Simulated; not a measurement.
Cell of Co, three planes-slab on fcc Rh, six planes-slab (a run towards one local minimum of the spacing) (facing atoms over hollows or bridges; layers strained to one cell; started ferromagnetic), with its geometry taken from a PBE+D3(BJ) run:

```
CELL_PARAMETERS angstrom
      2.66548     0.00000     0.00000
     -1.33274     2.30838     0.00000
      0.00000     0.00000    35.23200
ATOMIC_POSITIONS crystal
  Rh 0.33333 0.66667 0.25851
  Rh 0.66667 0.33333 0.32029
  Rh 0.00000 0.00000 0.38227
  Rh 0.33333 0.66667 0.44493
  Rh 0.66667 0.33333 0.50715
  Rh 0.00000 0.00000 0.57021
  Co 0.33333 0.66667 0.62872
  Co 0.66667 0.33333 0.68335
  Co 0.33333 0.66667 0.73574
```
Starting moments (μB, in the order of the record's atoms Rh Rh Rh Rh Rh Rh Co Co Co): 0.0 0.0 0.0 0.0 0.0 0.0 1.7 1.7 1.7.

Method: r2SCAN (plane waves to 500 eV, PAW). No spin–orbit coupling. Its k-point mesh 18×18×1, Fermi–Dirac width 0.05 eV. A dipole correction is on.

Question: Give the plane-averaged electrostatic potential energy of an electron along the normal (the smooth PAW potential), about its mean over the cell, from 5 Å under the lowest atom to 5 Å over the highest.

Answer: 
| z (Å) | V (eV) |
|---|---|
| 4.176 | 9.56 |
| 4.437 | 9.56 |
| 4.828 | 9.56 |
| 5.089 | 9.56 |
| 5.350 | 9.56 |
| 5.611 | 9.55 |
| 6.002 | 9.54 |
| 6.263 | 9.53 |
| 6.524 | 9.50 |
| 6.916 | 9.38 |
| 7.177 | 9.19 |
| 7.438 | 8.82 |
| 7.829 | 7.46 |
| 8.090 | 5.28 |
| 8.351 | -0.41 |
| 8.612 | -10.29 |
| 9.004 | -21.43 |
| 9.265 | -20.70 |
| 9.526 | -13.41 |
| 9.917 | 0.52 |
| 10.178 | 3.65 |
| 10.439 | 1.10 |
| 10.700 | -7.38 |
| 11.092 | -20.37 |
| 11.353 | -22.08 |
| 11.614 | -16.84 |
| 12.005 | -2.40 |
| 12.266 | 3.05 |
| 12.527 | 2.65 |
| 12.788 | -3.75 |
| 13.179 | -17.99 |
| 13.440 | -22.27 |
| 13.701 | -19.44 |
| 14.093 | -5.76 |
| 14.354 | 1.93 |
| 14.615 | 3.65 |
| 15.006 | -4.07 |
| 15.267 | -14.08 |
| 15.528 | -21.14 |
| 15.789 | -21.62 |
| 16.181 | -10.43 |
| 16.442 | -0.92 |
| 16.703 | 3.45 |
| 17.094 | -0.66 |
| 17.355 | -10.06 |
| 17.616 | -18.92 |
| 17.877 | -22.26 |
| 18.268 | -14.30 |
| 18.529 | -4.29 |
| 18.790 | 2.64 |
| 19.182 | 2.43 |
| 19.443 | -4.82 |
| 19.704 | -14.80 |
| 19.965 | -21.39 |
| 20.356 | -18.48 |
| 20.617 | -9.41 |
| 20.878 | -0.24 |
| 21.270 | 2.94 |
| 21.531 | -1.98 |
| 21.792 | -8.90 |
| 22.183 | -13.44 |
| 22.444 | -10.34 |
| 22.705 | -3.79 |
| 22.966 | 2.00 |
| 23.358 | 0.32 |
| 23.618 | -6.35 |
| 23.879 | -11.96 |
| 24.271 | -12.00 |
| 24.532 | -6.49 |
| 24.793 | -0.02 |
| 25.054 | 2.07 |
| 25.445 | -5.78 |
| 25.706 | -11.51 |
| 25.967 | -13.20 |
| 26.359 | -6.63 |
| 26.620 | 0.48 |
| 26.881 | 5.17 |
| 27.142 | 6.99 |
| 27.533 | 8.18 |
| 27.794 | 8.51 |
| 28.055 | 8.69 |
| 28.447 | 8.80 |
| 28.708 | 8.83 |
| 28.969 | 8.85 |
| 29.360 | 8.86 |
| 29.621 | 8.86 |
| 29.882 | 8.87 |
| 30.143 | 8.87 |
| 30.534 | 8.87 |
| 30.795 | 8.87 |
